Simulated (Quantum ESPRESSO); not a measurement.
The steps of a band-structure calculation for Ru (P1, 4 atoms in the cell) with Quantum ESPRESSO.

Level of theory: PBE, SSSP 1.1.2 efficiency (PBE) pseudopotentials (plane waves; Quantum ESPRESSO 7.5).

Step 1 (scf):

```fortran
&control
  calculation = 'scf',
  prefix = 'ru',
  outdir = './out',
  pseudo_dir = './',
  verbosity = 'high',
  tprnfor = .true.,
  tstress = .true.,
/
&system
  ibrav = 0,
  nat = 4,
  ntyp = 1,
  ecutwfc = 60,
  occupations = 'smearing',
  smearing = 'marzari-vanderbilt',
  degauss = 0.0036749,
/
&electrons
  conv_thr = 1.0e-11,
/
ATOMIC_SPECIES
Ru   101.0700  Ru_ONCV_PBE-1.0.oncvpsp.upf
CELL_PARAMETERS angstrom
   2.6860800000     0.0000000000     0.0000000000
  -1.3430400000     2.3262140000     0.0000000000
   0.0000000000     0.0000000000     8.6424810000
ATOMIC_POSITIONS alat
Ru    0.0234285000   -0.0043621709    0.0174099300
Ru   -0.0137670000    0.0203134961    1.5958544770
Ru    0.0172235000    0.5828360839    0.8251682609
Ru    0.4731155000    0.2672390407    2.3878277190
K_POINTS automatic
5 5 2  0 0 0
```

Step 2 (bands):

```fortran
&control
  calculation = 'bands',
  prefix = 'ru',
  outdir = './out',
  pseudo_dir = './',
  verbosity = 'high',
/
&system
  ibrav = 0,
  nat = 4,
  ntyp = 1,
  ecutwfc = 60,
  occupations = 'smearing',
  smearing = 'marzari-vanderbilt',
  degauss = 0.0036749,
  nbnd = 40,
/
&electrons
  conv_thr = 1.0e-11,
  startingwfc = 'random',
  diago_thr_init = 1.0d-6,
/
ATOMIC_SPECIES
Ru   101.0700  Ru_ONCV_PBE-1.0.oncvpsp.upf
CELL_PARAMETERS angstrom
   2.6860800000     0.0000000000     0.0000000000
  -1.3430400000     2.3262140000     0.0000000000
   0.0000000000     0.0000000000     8.6424810000
ATOMIC_POSITIONS alat
Ru    0.0234285000   -0.0043621709    0.0174099300
Ru   -0.0137670000    0.0203134961    1.5958544770
Ru    0.0172235000    0.5828360839    0.8251682609
Ru    0.4731155000    0.2672390407    2.3878277190
K_POINTS crystal_b
12
  0.00000000   0.00000000   0.00000000  14  ! G
  0.50000000   0.00000000   0.00000000   8  ! M
  0.33333333   0.33333333   0.00000000  16  ! K
  0.00000000   0.00000000   0.00000000   4  ! G
  0.00000000   0.00000000   0.50000000  14  ! A
  0.50000000   0.00000000   0.50000000   8  ! L
  0.33333333   0.33333333   0.50000000  16  ! H
  0.00000000   0.00000000   0.50000000   1  ! A
  0.50000000   0.00000000   0.50000000   4  ! L
  0.50000000   0.00000000   0.00000000   1  ! M
  0.33333333   0.33333333   0.00000000   4  ! K
  0.33333333   0.33333333   0.50000000   1  ! H
```

Step 3 (bands.x):

```fortran
&bands
  prefix = 'ru',
  outdir = './out',
  filband = 'bands.dat',
  lsym = .false.,
/
```

Output of bands (abridged):

```
     Atomic positions and unit cell read from directory:
     ./out/ru.save/
     G-vector sticks info
     --------------------
     sticks:   dense  smooth     PW     G-vecs:    dense   smooth      PW
     Sum         433     433    127                22941    22941    3879

     bravais-lattice index     =            0
     lattice parameter (alat)  =       5.0760  a.u.
     unit-cell volume          =     364.4212 (a.u.)^3
   [... lines left out ...]
   [... 88 lines left out ...]

     Dense  grid:    22941 G-vectors     FFT dimensions: (  25,  25,  81)

     The potential is recalculated from file :
     ./out/ru.save/charge-density

     Band Structure Calculation
     Davidson diagonalization with overlap

     ethr =  1.00E-06,  avg # of iterations = 18.8

     End of band structure calculation

          k = 0.0000 0.0000 0.0000 (  2861 PWs)   bands (ev):

   -49.0924 -48.9292 -48.8467 -48.7350 -19.5092 -18.9340 -18.8112 -18.6721
   -18.6422 -18.5151 -18.4952 -18.4067 -18.3902 -18.3178 -18.3082 -18.2933
    16.0935  17.7474  17.9894  18.0908  21.0976  21.1452  21.1967  21.2501
    21.2760  21.4050  21.6225  21.8570  21.9126  21.9346  22.0966  23.1391
    23.4074  24.0251  24.1262  24.6742  24.7958  25.2989  25.5208  25.8574

          k = 0.0357 0.0206 0.0000 (  2855 PWs)   bands (ev):

   -49.0905 -48.9278 -48.8454 -48.7339 -19.5048 -18.9360 -18.8171 -18.6769
   -18.6449 -18.5180 -18.5018 -18.4152 -18.3927 -18.3201 -18.3180 -18.2951
    16.1423  17.7909  18.0357  18.1354  21.0371  21.1060  21.1807  21.2041
    21.2938  21.4129  21.5802  21.8646  21.9459  21.9723  22.1438  23.0762
    23.3589  24.0826  24.1736  24.6938  24.7875  24.8238  25.5290  26.4062

   [... 89 blocks of this kind left out ...]
```

Output of bands.x (abridged):

```
     Reading xml data from directory:

     ./out/ru.save/

     G-vector sticks info
     --------------------
     sticks:   dense  smooth     PW     G-vecs:    dense   smooth      PW
     Sum         433     433    127                22941    22941    3879

     Reading collected, re-writing distributed wavefunctions
     high-symmetry point:  0.0000 0.0000 0.0000   x coordinate   0.0000
     high-symmetry point:  0.5000 0.2887 0.0000   x coordinate   0.5774
     high-symmetry point:  0.3333 0.5774 0.0000   x coordinate   0.9107
     high-symmetry point:  0.0000 0.0000 0.0000   x coordinate   1.5774
     high-symmetry point:  0.0000 0.0000 0.1554   x coordinate   1.7327
     high-symmetry point:  0.5000 0.2887 0.1554   x coordinate   2.3101
     high-symmetry point:  0.3333 0.5774 0.1554   x coordinate   2.6434
     high-symmetry point:  0.0000 0.0000 0.1554   x coordinate   3.3101
     high-symmetry point:  0.5000 0.2887 0.1554   x coordinate   3.3101
     high-symmetry point:  0.5000 0.2887 0.0000   x coordinate   3.4655
     high-symmetry point:  0.3333 0.5774 0.0000   x coordinate   3.4655
     high-symmetry point:  0.3333 0.5774 0.1554   x coordinate   3.6209

     Plottable bands (eV) written to file bands.dat.gnu
     Bands written to file bands.dat

   JOB DONE.
```

The starting cell was generated: these elements placed on a structure prototype, without a prior relaxation; it need not be a known phase or ordering of this composition. Its atoms were displaced at random from the sites of space group no. 194. Spin polarisation is off.
